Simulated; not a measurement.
**CdI2 (P6₃mc, No. 186, 6 atoms in the cell; start mp-28248; a measured phase of this formula has another space group): equilibrium lattice constant a by level of theory**

No measured value is used here.

| level (code) | value (Å) |
|---|---|
| LDA | 4.164 |
| PBE | 4.330 |
| PBEsol | 4.221 |
| PBE-D3(BJ) | 4.242 |
| PBE-D4 | 4.239 |

LDA, PBE, PBEsol, PBE-D3(BJ), PBE-D4: the relaxation could not lower the start's symmetry, so the cell can be a saddle point above a distorted one. The program's density-functional and Hartree–Fock values are scalar-relativistic unless marked +SOC, with PAW data made under PBE.

A start named mp-… is a Materials Project structure, which need not be a measured phase.

The program is an electronic-structure code.
